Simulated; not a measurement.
Input and output of a self-consistent single point for LiCd3 (P6_3/mmc, 8 atoms in the cell) (unnamed code).

Level of theory: LDA (PW92) with spin-orbit coupling, PAW files made with PBE (plane waves; the unnamed code).

```
CELL_PARAMETERS angstrom
      6.05392     0.00000     0.00000
     -3.02696     5.24285     0.00000
      0.00000     0.00000     4.80463
ATOMIC_POSITIONS crystal
  Li 0.66667 0.33333 0.25000
  Li 0.33333 0.66667 0.75000
  Cd 0.83012 0.16988 0.75000
  Cd 0.16988 0.83012 0.25000
  Cd 0.66024 0.83012 0.25000
  Cd 0.33976 0.16988 0.75000
  Cd 0.83012 0.66024 0.75000
  Cd 0.16988 0.33976 0.25000
```

Reference input (self-consistent single point, DFT, LDA (PW92), plane waves, PAW files made with PBE): basis.ecutwfc = 420 eV; kpoints.mp_grid.grid = 5 5 5; hamiltonian.xc = lda; hamiltonian.pseudopotentials = {kind: paw} (an earlier, softer set of the program's PAW files); scf.occupations.method = gaussian; scf.occupations.width = 0.1 eV. This run's input differs from it in these lines:

Unnamed-code input:
```diff
@@ -23,3 +23,6 @@
     paw: { folder: ./paw }
-    kind: paw
+    kind: paw_fr
+magnetization:
+  noncollinear: true
+  spin_orbit: true
 scf:
```

Log, with long lists cut:

```
SCF iter   1: F=—  HF=-49130.015037 eV  |F-HF|=—  |Δ(HF+E_count)|=         —  Δρ=4.25e-2  dr2=4.98e0  dr2_m=0.00e0 (ungated)  ethr=3.10e-3  |M|=0.00e0 ∫|m|=0.00e0 μB  |m|>n=0.0e0 m-floor=0.0e0 τ_xc=0.0e0  β_m=0.30  ⟨swp⟩=7.6  Hψ=5102  notcnv=0  defer=110
all-band conjugate gradients solve this SCF's bands
preconditioner: auto → Kerker (q_TF=auto, 2.643 Å⁻¹)
spin=Noncollinear: Kerker preconditioning applied to the charge; magnetization (m_x, m_y, m_z) channels mix plain (no charge-response kernel on spin).
   [... lines left out ...]
SCF iter   8: F=—  HF=-49128.334370 eV  |F-HF|=—  |Δ(HF+E_count)|=   3.26e-7  Δρ=1.37e-5  dr2=2.74e-7  dr2_m=0.00e0 (ungated)  ethr=4.80e-9  |M|=0.00e0 ∫|m|=0.00e0 μB  |m|>n=0.0e0 m-floor=0.0e0 τ_xc=0.0e0  β_m=0.99  ⟨swp⟩=2.0  Hψ=1590  notcnv=0  defer=290
SCF iter   9: F=-49128.334370 eV  HF=-49128.334370 eV  |F-HF|=1.38e-8  |Δ(HF+E_count)|=   2.05e-8  Δρ=3.42e-6  dr2=2.68e-8  dr2_m=0.00e0 (ungated)  ethr=7.94e-11  |M|=0.00e0 ∫|m|=0.00e0 μB  |m|>n=0.0e0 m-floor=0.0e0 τ_xc=0.0e0  ⟨swp⟩=9.7  Hψ=4910  notcnv=0
SCF 1 converged in 9 iterations: F = -49128.334370 eV  dr2 = 2.68e-8
Magnetization: |M| = 0.0000 μB,  M = (+0.0000, +0.0000, +0.0000) μB
Absolute magnetization: 0.0000 μB (∫|m|)
  site 0: m = (+0.0000, +0.0000, +0.0000) μB, |m| = 0.0000 μB  (R = 1.22 Å)
  site 1: m = (+0.0000, +0.0000, +0.0000) μB, |m| = 0.0000 μB  (R = 1.22 Å)
  site 2: m = (+0.0000, +0.0000, +0.0000) μB, |m| = 0.0000 μB  (R = 1.22 Å)
  site 3: m = (+0.0000, +0.0000, +0.0000) μB, |m| = 0.0000 μB  (R = 1.22 Å)
  site 4: m = (+0.0000, +0.0000, +0.0000) μB, |m| = 0.0000 μB  (R = 1.22 Å)
  site 5: m = (+0.0000, +0.0000, +0.0000) μB, |m| = 0.0000 μB  (R = 1.22 Å)
  site 6: m = (+0.0000, +0.0000, +0.0000) μB, |m| = 0.0000 μB  (R = 1.22 Å)
  site 7: m = (+0.0000, +0.0000, +0.0000) μB, |m| = 0.0000 μB  (R = 1.22 Å)
Free energy (F): -49128.334370 eV
   [... lines left out ...]
Fermi energy:    12.425932 eV
   [... lines left out ...]
  atom   8  Cd    -0.00000000    -0.04079839     0.00000000
--- Stress (GPa, compression-positive) ---
       -3.004173       0.000000       0.000000
        0.000000      -3.004173       0.000000
        0.000000       0.000000      -4.528427
  P = ⅓ Tr σ = -3.5123 GPa (-35.123 kbar)
  The stress holds the Pulay correction. Without it, at fixed plane waves, as pw.x and ABINIT print it: P = -3.5761 GPa
```

The run converged in 9 iterations. Against the reference run the pressure goes from -3.39 to -3.51 GPa and the largest force hardly changes (0.039 to 0.041 eV/Å).

The starting cell comes from a database of computed structures (which also holds hypothetical and non-ambient phases and stackings), without a prior relaxation at this level. Its lattice was rescaled by a random factor within 2.5 % of one. With a pressure of about -4 GPa the cell is away from its equilibrium volume at this level. The unnamed code's pressure includes its estimate of the finite-basis (Pulay) stress.

Cost on one core of a shared machine: roughly 70 s.
